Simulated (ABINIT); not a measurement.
Troubleshooting ABINIT: a failed run on K (Cmce, 8 atoms in the cell). The aim is a self-consistent single point with DFT, PBEsol, plane waves, PAW (JTH v2.0 PBE PAW, files made for PBE).

Cell that was meant: a = 8.7465 Å, b = 8.7465 Å, c = 9.0066 Å, α = 90.00°, β = 90.00°, γ = 62.33°.

Part of the input:

```
# K, JTH v2.0 PBE PAW
pp_dirpath "./"
pseudos "K.GGA_PBE-JTH.xml"
acell 8.7465055897 8.7465055897 9.0066020000
rprim
         0.8556668630   -0.5175270231    0.0000000000
         0.8556668630    0.5175270231    0.0000000000
```

Log, with long lists cut:

```
   xred
            1.4710355263E+00    1.4710355263E+00    0.0000000000E+00
            4.1785336257E-01    4.1785336257E-01    0.0000000000E+00
            1.3627164249E+00    1.3627164249E+00    9.4486306232E-01
            5.2617246403E-01    5.2617246403E-01    9.4486306232E-01
            6.0236622140E-01    1.2865226675E+00    3.4043416135E-01
   [... lines left out ...]
   If you are planning cDFT, GW or BSE calculations, such tnons value is very problematic.
   Otherwise, you might set chksymtnons=0.   But do not be surprised if ABINIT does not converge for cDFT, or crashes for GW or BSE.
   Better solution : you might shift your atomic positions to better align the FFT grid and the symmetry axes.
   ABINIT has detected such a possible shift. See the suggestion given in the COMMENT above (or in output or log file).

--- !ERROR
src_file: m_chkinp.F90
src_line: 4218
mpi_rank: 0
message: |
    Checking consistency of input data against itself gave 1 inconsistency.
    The details of the problem can be found above (or in output or log file).
    In parallel, the details might not even be printed there. Then, try running in sequential to see the details.
...

 abinit_abort: decision taken to exit. Check above messages for more info
Abort(13) on node 0 (rank 0 in comm 0): application called MPI_Abort(MPI_COMM_WORLD, 13) - process 0

 chkinp: ERROR -
   Chksymtnons=1 or 3 . Found potentially symmetry-breaking value of tnons,
   which is neither a rational fraction in 1/8th nor in 1/12th (1/9th and 1/10th are tolerated also) :
   for the symmetry number    2
   So, your atomic positions are not aligned with the FFT grid.
   Please, read the description of the input variable chksymtnons.
   If you are planning cDFT, GW or BSE calculations, such tnons value is very problematic.
   Otherwise, you might set chksymtnons=0.   But do not be surprised if ABINIT does not converge for cDFT, or crashes for GW or BSE.
   Better solution : you might shift your atomic positions to better align the FFT grid and the symmetry axes.

--- !ERROR
src_file: m_chkinp.F90
src_line: 4218
mpi_rank: 0
message: |
    Checking consistency of input data against itself gave 1 inconsistency.
    The details of the problem can be found above (or in output or log file).
    In parallel, the details might not even be printed there. Then, try running in sequential to see the details.
...
```

Q: Read the log: what does the program object to, and what is the fix?

A: The program objects that the translation of a symmetry operation doesn't fit the FFT grid. That is only a symptom. The fault is this: cell in Angstrom typed without its unit, so read as bohr, while the Cartesian positions kept their right size. The atoms then no longer fit the cell, and most of the symmetry is lost. Shifting the atoms or setting chksymtnons=0, as the log suggests, would leave the cell wrong. To fix it, give the lengths in the unit that the key or card expects. The program stopped before any SCF iteration.

The sound input it was made from differs as follows (other fixes are possible):
```diff
-acell 8.7465055897 8.7465055897 9.0066020000
+acell 8.7465055897 8.7465055897 9.0066020000 Angstrom
```

With that input, the run converged in 20 iterations: free energy E − TS -6197.37 eV; Fermi level (on the code's own zero) 0.98 eV; pressure -0.19 GPa; largest force (vector length) 0.034 eV/Å (DFT, PBEsol, plane waves, PAW (JTH v2.0 PBE PAW, files made for PBE)).

On the sound input: the starting cell comes from a database of computed structures (which also holds hypothetical and non-ambient phases and stackings), without a prior relaxation at this level. Its lattice was rescaled by a random factor within 2.5 % of one. The potentials were made for another functional than the one used. Without a gap this mesh is coarse (it stands for a supercell whose shortest vector is 18 Å).
